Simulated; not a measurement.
Defect migration in TiPt3 (Pm-3m): Ti vacancy, neutral cell. The step: one Pt neighbour of the other sublattice jumps into the vacancy and becomes an antisite; the atom moves 2.64 Å along (0.47, 0.47, 0.00) of the unit cell; from a vacant Ti site with 12 nearest neighbours to a vacant Pt site with 12 nearest neighbours, Pt on the Ti site 2.79 Å away; the moving atom starts with neighbours 6 Pt at 2.79, 2 Pt at 2.80; 3 Ti at 2.79 Å and ends with 4 Pt at 2.76, 2 Pt at 2.83, 4 Pt at 2.90, Pt at 2.98 Å. DFT values are from the program (plane-wave PAW, 420 eV unless said) in a cell of 32 host sites, spin-restricted, static, with no finite-size correction. Forms of the defect that were not tried may lie lower. For the PBE band: the saddle point's order was not checked, and it lies on a symmetry element of the cell, where a band can be held.

| Level | Forward barrier (eV) | Cost of the band or of the saddle's single point |
|---|---|---|
| CHGNet universal potential (has no charge state), its own band | 0.68 | - |
| PBE, a 2×2×2 k-point mesh shifted by half a step, band relaxed | 2.54 | around 40 core-minutes (rough) |
| PBE, a 4×4×4 k-point mesh shifted by half a step, same geometries | 2.51 | very roughly 12 core-minutes |
| r2SCAN at 500 eV, a 2×2×2 k-point mesh shifted by half a step, same geometries | ___ | roughly 5 core-minutes |

### Question
Complete the blanks.

### Answer

- r2SCAN at 500 eV, a 2×2×2 k-point mesh shifted by half a step, same geometries, Forward barrier (eV): 2.53

The program is a quantum-chemistry and plane-wave code.
